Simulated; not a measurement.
## A computed series for TaSi2: point defects

The parent structure is an 18-atom supercell of TaSi$_{2}$ (space group P6_222, No. 180; a = 4.8030 Å, c = 6.6034 Å) at its relaxed geometry.

One neutral defect a cell, atoms relaxed at fixed cell.

Computed with PBE (PAW, no SOC).

```tsv
case	largest displacement of a host atom from its site in the perfect cell	pressure
perfect supercell	–	0.0 GPa
W on a Ta site	0.03 Å	-2.2 GPa
Si interstitial (started 1.72 Å from the nearest host atom)	0.67 Å	13.9 GPa
Ta vacancy	0.15 Å	-2.9 GPa
Si vacancy, unshaken start	0.14 Å	-1.3 GPa
```

The cell is small, so the values are those of an ordered compound at a high defect concentration; dilute-limit values will differ. The Si vacancy started from the unshaken host sites, where its cell has no symmetry left (P1); the other defects started slightly shaken. All final runs are without spin polarisation. An odd electron count without spin: Ta5WSi12 and Ta5Si12.
